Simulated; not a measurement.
A computed series for BaAg2GeS4: response to strain

Take BaAg2GeS4 (space group I-42m, No. 121; a = 6.846 Å, c = 8.279 Å) as the base. Axes: x, y, z lie along a, b, c of the conventional cell.

Strains are applied to the cell and any free atomic positions relax; under biaxial strain the out-of-plane vector relaxes too.

Level of theory: PBE, PAW, cutoff 420 eV, no SOC.

Notes on the quantities. energy relative to the base: free energy F.

| biaxial strain, plane normal [001], relaxed out of plane (%) | energy relative to the base (meV/atom) |
|---|---|
| -3 | 8.8 |
| -2.25 | 5.1 |
| -1.5 | 2.3 |
| -0.75 | ? |
| 0 | 0.0 |

Question: Fit ΔE = Aε² + Bε³ (ε in %) to the rows shown and predict the withheld row.

Answer: Least squares on the printed values gives A = 1.08 and B = 0.035 meV/atom (largest residual 0.0 meV/atom); this predicts 0.6 meV/atom, and the run gives 0.6 meV/atom, in agreement.

Whether these cells are dynamically stable was not tested.
